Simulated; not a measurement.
Start from SrCl2 in the fluorite structure (space group Fm-3m, No. 225; a = 7.0410 Å). Axes: x, y, z lie along the cube axes.

Method: PBE (PAW; 420 eV plane waves; no spin-orbit coupling).

Base values:

The smallest direct gap is 5.52 eV and the electron mass is 0.38 mₑ (at Γ).

The change: the cell is compressed by 1.50 % along z with no lateral relaxation; the atoms relax in the strained cell.

What does the calculation give for the smallest direct gap after the change?

The smallest direct gap shrinks by 0.07 eV, from 5.52 eV to 5.45 eV.

What does the calculation give for the electron mass after the change?

The electron mass changes from 0.38 mₑ (at Γ) to 0.41 mₑ along z, 0.37 mₑ across (at Γ).

Effective masses come from finite differences of ±0.01 Å⁻¹. Whether these cells are dynamically stable was not tested.
